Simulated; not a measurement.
Abridged output:

```
Relaxation: its limit of steps is 50 (relax.max_steps)
Pseudopotential: Nb, paw, valence charge 13
Pseudopotential: K, paw, valence charge 9
Pseudopotential: O, paw, valence charge 6
Crystal: 5 atoms, lattice volume = 62.651 Å³
Basis set: ecut = 420 eV, 1261 PW (Γ), exchange–correlation on 54×54×60 points (8 copies of the dense FFT grid, shifted against one another)
Bands: 25, of which v1, the nominal top of the filled ones, is band 20 counted from 1 (19 counted from 0)
Symmetry: 8 space group operations
k-points: 75 of 512 (time reversal used)
Functional: x = pbe(κ = 0.804, μ = 0.2195149727645171), c = pbe(β = 0.06672455060314922)
SCF iter   1: F=—  HF=-7798.738021 eV  |F-HF|=—  |Δ(HF+E_count)|=         —  Δρ=7.94e-2  dr2=4.91e0  ethr=3.10e-3  ⟨swp⟩=6.7  Hψ=9507  notcnv=0
SCF iter   2: F=—  HF=-7797.638894 eV  |F-HF|=—  |Δ(HF+E_count)|=    1.10e0  Δρ=4.12e-2  dr2=7.72e-1  ethr=3.10e-3  ⟨swp⟩=2.8  Hψ=3999  notcnv=0  defer=75
SCF 1 converged in 10 iterations: F = -7797.434773 eV  dr2 = 3.64e-10
relax step   1: F+E_penalty+E_count = -7797.43477302 eV  Δ(F+E_penalty+E_count) = +0.000e0 eV  max|allowed force component| = 1.503e0 eV/Å  Δτ_max = 0.0000 Å  (10 SCF iters, accepted)
Crystal: 5 atoms, lattice volume = 62.651 Å³
SCF iter   1: F=—  HF=-7797.470147 eV  |F-HF|=—  |Δ(HF+E_count)|=         —  Δρ=5.71e-3  dr2=1.56e-2  ethr=3.82e-5  ⟨swp⟩=1.5  Hψ=6962  notcnv=0  defer=65
SCF iter   2: F=—  HF=-7797.467115 eV  |F-HF|=—  |Δ(HF+E_count)|=   3.03e-3  Δρ=2.91e-3  dr2=3.05e-3  ethr=3.82e-5  ⟨swp⟩=2.0  Hψ=2739  notcnv=0  defer=65
SCF 2 converged in 9 iterations: F = -7797.466841 eV  dr2 = 1.92e-10
relax step   2: F+E_penalty+E_count = -7797.46684136 eV  Δ(F+E_penalty+E_count) = -3.207e-2 eV  max|allowed force component| = 6.862e-1 eV/Å  Δτ_max = 0.0461 Å  (9 SCF iters, accepted)
Crystal: 5 atoms, lattice volume = 62.651 Å³
SCF iter   1: F=—  HF=-7797.475798 eV  |F-HF|=—  |Δ(HF+E_count)|=         —  Δρ=2.75e-3  dr2=5.58e-3  ethr=1.17e-4  ⟨swp⟩=4.0  Hψ=4949  notcnv=0  defer=65
SCF iter   2: F=—  HF=-7797.474425 eV  |F-HF|=—  |Δ(HF+E_count)|=   1.37e-3  Δρ=1.31e-3  dr2=1.23e-3  ethr=1.39e-5  ⟨swp⟩=1.1  Hψ=2479  notcnv=0  defer=65
SCF 3 converged in 9 iterations: F = -7797.474363 eV  dr2 = 1.38e-10
relax step   3: F+E_penalty+E_count = -7797.47436320 eV  Δ(F+E_penalty+E_count) = -7.522e-3 eV  max|allowed force component| = 2.649e-1 eV/Å  Δτ_max = 0.0291 Å  (9 SCF iters, accepted)
[...]
SCF 5 converged in 8 iterations: F = -7797.477169 eV  dr2 = 3.31e-10
relax step   5: F+E_penalty+E_count = -7797.47716875 eV  Δ(F+E_penalty+E_count) = -1.072e-3 eV  max|allowed force component| = 2.546e-3 eV/Å  Δτ_max = 0.0109 Å  (8 SCF iters, accepted)
SCF converged after 8 iterations
Free energy (F): -7797.477169 eV
Internal energy: -7797.477169 eV  (E = F + TS)
E sigma→0 (E₀):  -7797.477169 eV
Fermi energy:    9.660329 eV
--- Forces (eV/Å), atoms counted from 1 ---
  atom   1  Nb     0.00000000     0.00000000     0.00254487
  atom   2  K      0.00000000     0.00000000    -0.00229065
  atom   3  O      0.00000000     0.00000000    -0.00114928
  atom   4  O     -0.00000000     0.00000000     0.00044477
  atom   5  O      0.00000000     0.00000000     0.00044477
--- Stress (GPa, compression-positive) ---
       13.461827       0.000000      -0.000000
        0.000000      13.461827       0.000000
       -0.000000       0.000000       6.556435
  P = ⅓ Tr σ = 11.1600 GPa (111.600 kbar)
--- Relaxed structure (5 steps of the walk, 5 accepted, 0 SCFs on fresh bases) ---
  atoms:
    - { symbol: Nb, position: [0.5, 0.5, 0.456983749137061] }
    - { symbol: K, position: [-3.6825921395563237e-34, 0.0, 0.9374952711703778] }
    - { symbol: O, position: [0.5, 0.5, 0.9043545350717723] }
    - { symbol: O, position: [0.5, 0.0, 0.40358322231039423] }
    - { symbol: O, position: [-1.0874768734260284e-34, 0.5, 0.40358322231039423] }
```

What was computed, and what are the main results?

KNbO3, 5 atoms in the cell, with PBE/PAW, spin-orbit coupling left out, earlier PAW set. The last SCF converged to F = -7797.477169 eV, or -1559.4954 eV per atom, at a pressure of 11.16 GPa. The total energy compares only with runs of the same code, potentials and settings.

The cells carry an imposed strain or load. Whether these cells are dynamically stable was not tested. The cell was made from KNbO3 (space group P4mm, No. 99) by this change: isotropic strain −2.40 %. This is not the structure that KNbO3 has at room temperature and ambient pressure.

Keys are those of the program.
